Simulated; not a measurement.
Starting structure for S on the 1x1 (111) surface of fcc Ni, ferromagnetic, one in a 2x1 cell, started at the site 'top Ni'.

```
CELL_PARAMETERS angstrom
      4.97715     0.00000     0.00000
     -1.24429     2.15517     0.00000
      0.00000     0.00000    25.50000
ATOMIC_POSITIONS crystal
  Ni 0.16667 0.66667 0.38155
  Ni 0.66667 0.66667 0.38155
  Ni 0.33333 0.33333 0.46024
  Ni 0.83333 0.33333 0.46024
  Ni 0.00000 0.00000 0.53976
  Ni 0.50000 0.00000 0.53976
  Ni 0.16667 0.66667 0.61845
  Ni 0.66667 0.66667 0.61845
  S  0.16667 0.66667 0.71022
```

Level of theory: PBE (plane waves to 420 eV, PAW).

Set-up: 9 atoms, 6.0 Å thick at the start under the adsorbate (thin: gaps and levels are the slab's own); mesh 7x14x1; 0.1 eV smearing; dipole correction on; 4 atoms held, the rest relaxed; start symmetry kept, larger cells not searched; spin-polarised, no spin-orbit, no U, no dispersion correction. Held atoms (counted from 1): 1, 2, 3, 4.

### Question
Which atoms move most when this structure relaxes, how far, and what energy is gained?

### Answer
the energy falls by 0.99 eV. The run ends with a moment of 4.5 μB a cell. At the end it is bonded to 3 Ni. In PBE it is, or lies within 0.03 eV of, the lowest of the starts that converged. Moves over a fifth of the largest (Å, atoms counted from 1):

| atom | Δx | Δy | Δz |
|---|---|---|---|
| S9 | -1.15 | -0.66 | -0.65 |

Path of the relaxation:

```json
[
 {"step": "1", "E − E_final (eV)": "0.989", "largest force component (eV/Å)": "1.500"},
 {"step": "3", "E − E_final (eV)": "0.796", "largest force component (eV/Å)": "0.723"},
 {"step": "4", "E − E_final (eV)": "0.764", "largest force component (eV/Å)": "0.680"},
 {"step": "6", "E − E_final (eV)": "0.666", "largest force component (eV/Å)": "0.580"},
 {"step": "7", "E − E_final (eV)": "0.537", "largest force component (eV/Å)": "0.742"},
 {"step": "9", "E − E_final (eV)": "0.133", "largest force component (eV/Å)": "0.708"},
 {"step": "10", "E − E_final (eV)": "0.040", "largest force component (eV/Å)": "0.256"},
 {"step": "12", "E − E_final (eV)": "0.000", "largest force component (eV/Å)": "0.007"}
]
```
